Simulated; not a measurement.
We look at the energy of the reaction as written. Reaction: 9 cell B + Al (fcc) → cell A. A negative value means that the right-hand side lies lower.

Cell A: a slab of composition Al37N36 built on AlN (zinc blende, F-43m) (111), with 33 atoms on that crystal's sites, 73 atoms, hexagonal cell of 9.34 Å (75.6 Å²), symmetry P3m1 within 0.02 Å, 9.3 Å thick under 16 Å of vacuum, in-plane vectors held at the crystal's; planes from bottom to top: Al6N3 | Al3N6 | Al6N3 | Al3N6 | Al9N9 × 2 | Al; spin state with PBE: net moment 1.0 μB a cell, k-point mesh 3×3×1.
```xyz
73
Lattice="9.3405 0.0000 0.0000 -4.6702 8.0891 0.0000 0.0000 0.0000 24.8579" Properties=species:S:1:pos:R:3 pbc="T T T"
N      0.0015    -0.0009    16.0687
Al     0.0245     1.8117    15.7104
N      0.0341     1.8173    13.6596
Al    -0.0528     0.0305    13.0872
N     -0.0487     0.0281    11.0724
Al    -0.0099     1.7919    10.4795
N      0.0166     1.8071     8.4954
Al     0.0038    -0.0022     7.9991
N     -1.5567     2.6982    16.0687
Al    -1.5567     4.4426    15.9048
N     -1.5567     4.5214    13.0658
Al    -1.5567     2.6354    13.0872
N     -1.5567     2.6401    11.0724
Al    -1.5567     4.5149    11.1027
N     -1.5567     4.4724     8.0331
Al    -1.5567     2.7007     7.9991
N     -3.0790     5.4127    15.5901
Al    -3.1580     7.2160    15.9048
N     -3.0897     7.1766    13.0658
Al    -3.0872     5.4079    13.5990
N     -3.0853     5.4090    10.5262
Al    -3.0953     7.1798    11.1027
N     -3.1322     7.2011     8.0331
Al    -3.0424     5.4338     8.5139
N      3.1135    -0.0398    15.5901
Al     3.1135     1.8304    15.4417
N      3.1135     1.8284    13.5222
Al     3.1135    -0.0304    13.5990
N      3.1135    -0.0325    10.5262
Al     3.1135     1.8136    10.4632
N      3.1135     1.8233     8.4844
Al     3.1135    -0.0821     8.5139
N      1.6704     2.7620    16.1919
Al     1.5852     4.4775    15.4417
N      1.5834     4.4785    13.5222
Al     1.5392     2.6863    12.9640
N      1.5519     2.6936    11.0388
Al     1.5706     4.4860    10.4632
N      1.5790     4.4811     8.4844
Al     1.5804     2.7101     8.0179
N     -0.0345     5.4127    15.5901
Al     0.0445     7.2160    15.9048
N     -0.0238     7.1766    13.0658
Al    -0.0263     5.4079    13.5990
N     -0.0282     5.4090    10.5262
Al    -0.0182     7.1798    11.1027
N      0.0187     7.2011     8.0331
Al    -0.0711     5.4338     8.5139
N      6.2254    -0.0009    16.0687
Al     6.2025     1.8117    15.7104
N      6.1929     1.8173    13.6596
Al     6.2798     0.0305    13.0872
N      6.2757     0.0281    11.0724
Al     6.2369     1.7919    10.4795
N      6.2104     1.8071     8.4954
Al     6.2232    -0.0022     7.9991
N      4.5566     2.7620    16.1919
Al     4.6418     4.4775    15.4417
N      4.6436     4.4785    13.5222
Al     4.6878     2.6863    12.9640
N      4.6751     2.6936    11.0388
Al     4.6564     4.4860    10.4632
N      4.6480     4.4811     8.4844
Al     4.6465     2.7101     8.0179
N      3.1135     5.2615    16.1919
Al     3.1135     7.1621    15.7104
N      3.1135     7.1510    13.6596
Al     3.1135     5.4130    12.9640
N      3.1135     5.3983    11.0388
Al     3.1135     7.2018    10.4795
N      3.1135     7.1712     8.4954
Al     3.1135     5.3654     8.0179
Al     3.1135     3.5952    17.3490
```

Cell B: a slab of composition Al4N4 built on AlN (zinc blende, F-43m) (111), with 4 atoms on that crystal's sites, 8 atoms, hexagonal cell of 3.11 Å (8.4 Å²), symmetry P-3m1 within 0.02 Å, 6.8 Å thick under 17 Å of vacuum, in-plane vectors held at the crystal's; planes from bottom to top: AlN × 4; spin state with PBE: run without spin, k-point mesh 11×11×1.
```
CELL_PARAMETERS angstrom
      3.11350     0.00000     0.00000
     -1.55675     2.69637     0.00000
      0.00000     0.00000    24.09965
ATOMIC_POSITIONS crystal
  N  0.00000 0.00000 0.64126
  Al 0.33333 0.66667 0.63713
  N  0.33333 0.66667 0.54654
  Al 0.00000 0.00000 0.54735
  N  0.00000 0.00000 0.45346
  Al 0.33333 0.66667 0.45264
  N  0.33333 0.66667 0.35876
  Al 0.00000 0.00000 0.36286
```

Reference: Al (fcc, Fm-3m), 1 atom in the cell, k-point mesh 26×26×26 on the run's own vectors. Conventional cell: a = b = c = 4.042 Å, α = β = γ = 90.00°.

Plane-wave PAW calculations with the program, its default PAW set, cutoff 420 eV. The structures are at rest with PBE, within the held lattices; other levels are single points on them. Neutral cells; Fermi-Dirac smearing of at most 0.10 eV in the solids, energies taken to zero width. The lattices are those relaxed with PBE or held as stated, so at other levels the solids can be strained, which adds to the spread. Larger cells are relaxed from a start prepared with the learned potential CHGNet, on a coarser mesh till forces fall under 0.03 eV/Å, which some starts already meet. A dispersion term (D3(BJ), or D4 for r2SCAN) was computed beside these levels and is taken off wherever the name lacks it. The PAW files were made for PBE and serve at the other functionals too. Space groups of crystals are read within 0.01 Å. No zero-point or thermal terms. No structure search was made; lower ones may exist. No search over spin orders was made beyond those shown. Values are for these cell sizes. The cells' k-point meshes differ in density, so the last digit is unsettled. Cell A has symmetry P3m1 within 0.02 Å and got no random move, so less symmetric positions, which may lie lower, weren't tried. Cell B has symmetry P-3m1 within 0.02 Å and got no random move, so less symmetric positions, which may lie lower, weren't tried.

Levels: PBE, PBE+D3(BJ), RPBE.

### Question
Is the change downhill or uphill at each level?

### Answer
downhill: PBE (-0.79), RPBE (-2.01); uphill: PBE+D3(BJ) (0.62) (values in eV; within 0.10 eV of zero counts as too close to call). The levels shown span 2.63 eV, from RPBE (-2.01) to PBE+D3(BJ) (0.62). They disagree on the sign.
